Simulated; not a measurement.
Start from BP in the zinc blende structure (space group F-43m, No. 216; a = 4.548 Å). Axes: x, y, z lie along the cube axes.

(Cell as relaxed with PBE.)

Levels (PAW, earlier PAW set): PBE (420 eV, no spin-orbit coupling); r2SCAN (500 eV, no spin-orbit coupling).

Each level relaxes its own structure.

| base | PBE | r2SCAN |
|---|---|---|
| volume per atom | 11.76 Å³ | 11.67 Å³ |
| lattice parameter a | 4.548 Å | 4.536 Å |
| band gap | 1.25 eV | 1.41 eV |

Perturbation: the cell is stretched by 1.29 % along z with no lateral relaxation; the atoms relax in the strained cell.

| quantity | PBE | r2SCAN |
|---|---|---|
| band gap | 1.17 eV | [?] |
| smallest direct gap | 3.31 eV | [?] |

Problem. What does r2SCAN give?

Solution. 
- band gap, r2SCAN: 1.33 eV
- smallest direct gap, r2SCAN: 3.51 eV

PBE's band gap lies 0.155 eV below r2SCAN's; PBE's smallest direct gap lies 0.20 eV below r2SCAN's. Neither level is exact; r2SCAN is the comparison here, not a measurement.

No phonon test of stability was made.
